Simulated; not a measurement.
BaS: response to strain

The reference is BaS in the rock salt structure (space group Fm-3m, No. 225; a = 6.4288 Å). Axes: x, y, z lie along the cube axes.

Strains are applied to the cell and any free atomic positions relax; under biaxial strain the out-of-plane vector relaxes too.

Method: PBE, without spin-orbit coupling.

Notes on the quantities. energy relative to the base: free energy F.

```tsv
biaxial strain, plane normal [001], relaxed out of plane (%)	energy relative to the base (meV/atom)
0	0.0
0.5	0.5
1	2.0
1.5	4.4
2	?
2.5	11.8
3	16.6
```

Problem. Fit ΔE = Aε² + Bε³ (ε in %) to the rows shown and predict the withheld row.

Solution. Least squares on the printed values gives A = 2.08 and B = -0.078 meV/atom (largest residual 0.0 meV/atom); this predicts 7.7 meV/atom, and the run gives 7.7 meV/atom, in agreement.

Stability against distortions was not tested.
